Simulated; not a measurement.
Take MgO in the rock salt structure (space group Fm-3m, No. 225; a = 4.214 Å) as the base.

It is then changed as follows: C replaces 25.0 % of the O, ordered in a cell of 8 atoms (starting symmetry Pm-3m) and fully relaxed.

The other end (x = 1) is MgC in the rock salt structure (space group Fm-3m, No. 225; a hypothetical phase, not in the database extracts checked): 12.03 Å³/atom, gap zero; this end may not be an ambient phase.

Levels (PAW): PBEsol (420 eV, without spin-orbit coupling); r2SCAN (500 eV, no spin-orbit coupling).

The geometry is relaxed with PBEsol.

```
Property                            Value
--------------------------  -------------
PBEsol pressure                   0.0 GPa
PBEsol largest site moment        1.01 μB
PBEsol magnetic state       ferromagnetic
```

**Question.** How does going to r2SCAN change the pressure, largest site moment and magnetic state?

**Answer.** The pressure goes from zero to -0.5 GPa; the largest site moment goes up by 0.065 μB to 1.07 μB; the magnetic state is still ferromagnetic.

The magnetic state is the one reached from the starting moments; the real material's order can differ, and small cells can't hold many antiferromagnetic ones. Single points use the geometry relaxed with PBEsol. Their cutoffs differ, which shifts pressures a little. These are small ordered cells, not random alloys; other orderings at the same x differ. No phonon test of stability was made. Spin-polarised in the final run: PBEsol Mg4CO3 and r2SCAN Mg4CO3; the other runs are not.
